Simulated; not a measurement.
Starting structure for HCl on the (10-10) surface of alpha quartz (every outer O closed by H; a constructed slab, bottom: O), one in a cell of 28 Å², started at the site 'over O at depth 0.9 Å'.

Host crystal: alpha quartz, with a band gap (PBE, scalar-relativistic without spin-orbit coupling).

```
CELL_PARAMETERS angstrom
      5.02113     0.00000     0.00000
      0.00000     5.50951     0.00000
      0.00000     0.00000    32.00000
ATOMIC_POSITIONS crystal
  O  0.73222 0.43440 0.33274
  O  0.18872 0.17452 0.33877
  Si 0.97193 0.33966 0.36416
  O  0.13205 0.56374 0.38614
  O  0.79826 0.18610 0.39794
  O  0.54053 0.79351 0.42127
  Si 0.25024 0.67155 0.42963
  Si 0.75806 0.99574 0.43616
  O  0.04286 0.87273 0.44759
  O  0.27748 0.45484 0.46392
  O  0.65485 0.12984 0.47834
  Si 0.46616 0.33508 0.49962
  O  0.65435 0.54067 0.52092
  O  0.27754 0.21505 0.53530
  O  0.04239 0.79758 0.55174
  Si 0.75762 0.67443 0.56313
  Si 0.24999 0.99873 0.56965
  O  0.54010 0.87654 0.57808
  O  0.79781 0.48367 0.60129
  O  0.13212 0.10699 0.61312
  Si 0.97129 0.33046 0.63515
  O  0.18745 0.49521 0.66075
  O  0.73130 0.23547 0.66650
  H  0.78354 0.53833 0.30976
  H  0.36832 0.24292 0.33756
  H  0.36751 0.42770 0.66169
  H  0.78339 0.13579 0.68998
  Cl 0.18745 0.49521 0.74185
  H  0.43639 0.49521 0.73248
```

All values below come from PBE with D3(BJ) dispersion (plane waves to 420 eV, PAW).

Set-up: 29 atoms, 12.2 Å thick at the start with caps and adatoms under the adsorbate (thin: gaps and levels are the slab's own); mesh 4x4x1; 0.01 eV smearing; dipole correction on; 13 atoms held, the rest relaxed; no symmetry held; no spin, no spin-orbit, no U. Held atoms (counted from 1): 1, 2, 3, 4, 5, 6, 7, 8, 9, 10, 11, 24, 25.

Q: Which atoms move most when this structure relaxes, how far, and what energy is gained?

A: the energy falls by 0.90 eV. At the end no host atom lies within covalent bonding distance of Cl (nearest: H at 2.33 Å, O at 3.00 Å), but the molecule is hydrogen-bonded through its H to a surface O. In D3-corrected PBE it is, or lies within 0.03 eV of, the lowest of the starts that converged. Moves over a fifth of the largest (Å, atoms counted from 1):

```csv
atom,Δx,Δy,Δz
Cl28,-0.42,2.16,-0.78
H29,-1.42,1.22,-1.41
```

Path of the relaxation:

| step | E − E_final (eV) | largest force component (eV/Å) |
|---|---|---|
| 1 | 0.896 | 1.403 |
| 7 | 0.378 | 0.676 |
| 14 | 0.237 | 0.529 |
| 22 | 0.215 | 0.057 |
| 29 | 0.209 | 0.103 |
| 35 | 0.164 | 0.198 |
| 42 | 0.004 | 0.093 |
| 48 | 0.000 | 0.018 |
